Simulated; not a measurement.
Start from ZrS2 in the CdI2 type structure (space group P-3m1, No. 164; a = 3.635 Å, c = 5.720 Å; layered, stacked along the Cartesian z axis).

Structures relaxed with DFT with PBE-D3(BJ), PAW potentials and a 420 eV plane-wave cutoff, spin-orbit coupling left out.

Base:

Simulated powder pattern, Cu Kα1, λ = 1.54056 Å (kinematic, ideal powder, no thermal factors, no anomalous dispersion; the 10 strongest lines at most, above 2 %, up to 2θ = 90°):

```json
[
 {"2θ (°)": "15.48", "I/Imax (%)": "69", "hkl": "(001)"},
 {"2θ (°)": "28.33", "I/Imax (%)": "20", "hkl": "(100)"},
 {"2θ (°)": "32.44", "I/Imax (%)": "100", "hkl": "(011)"},
 {"2θ (°)": "42.68", "I/Imax (%)": "59", "hkl": "(102)"},
 {"2θ (°)": "50.15", "I/Imax (%)": "29", "hkl": "(110)"},
 {"2θ (°)": "52.81", "I/Imax (%)": "17", "hkl": "(111)"},
 {"2θ (°)": "56.37", "I/Imax (%)": "18", "hkl": "(103)"},
 {"2θ (°)": "61.01", "I/Imax (%)": "15", "hkl": "(201)"},
 {"2θ (°)": "67.92", "I/Imax (%)": "14", "hkl": "(022)"},
 {"2θ (°)": "89.05", "I/Imax (%)": "15", "hkl": "(212)"}
]
```

One thing is altered: cell and atoms relaxed at a pressure of 22.5 GPa.

After the change:

Simulated powder pattern, Cu Kα1, λ = 1.54056 Å (kinematic, ideal powder, no thermal factors, no anomalous dispersion; the 10 strongest lines at most, above 2 %, up to 2θ = 90°):

```
2θ (°)  I/Imax (%)    hkl
------  ----------  -----
17.27           39  (001)
30.79           19  (100)
35.51          100  (011)
47.26           49  (102)
54.75           25  (110)
57.85          9.9  (111)
63.05          8.0  (103)
66.97           15  (201)
75.18           12  (022)
80.14           14  (113)
```

The indices refer to the base's conventional cell; one index is shown for lines that coincide.

The mesh was chosen for an insulator and is coarse for the gapless case. Load acts through the strain it causes; cell and atoms are relaxed under it. No phonon test of stability was made. No other phases were tried under pressure. All final runs are without spin polarisation.
